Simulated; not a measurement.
The reference is C in the diamond structure (space group Fd-3m, No. 227; a = 3.560 Å). Axes: x, y, z lie along the cube axes.

All numbers come from Kohn–Sham DFT with the r2SCAN functional, run with PAW and 500 eV plane waves, no spin-orbit coupling.

Base values:

The valley order is a point along ⟨100⟩, about 1.3 Å⁻¹ from Γ 4.36 eV.

The change: tensor shear ε_xy = +0.96 % (engineering shear γ = 0.0192), atoms relaxed at fixed cell.

Task: Estimate the effect on the valley order.

Result: The valley order (the lowest conduction-band minima on the path, energy above the VBM, named in the base's zone) changes from a point along ⟨100⟩, about 1.3 Å⁻¹ from Γ 4.36 eV to a point along [001], about 1.3 Å⁻¹ from Γ 4.30 eV; a point along [100], about 1.2 Å⁻¹ from Γ 4.37 eV; Γ 5.59 eV.

The valleys are read at sampled k-points, more widely spaced in the sheared cell than in the base, so the small differences in valley position and the 0.01 eV rise of the [100] valley are not resolved. The lowering of the [001] valley below the [100] one is. The cells carry an imposed strain or load. No phonon test of stability was made.
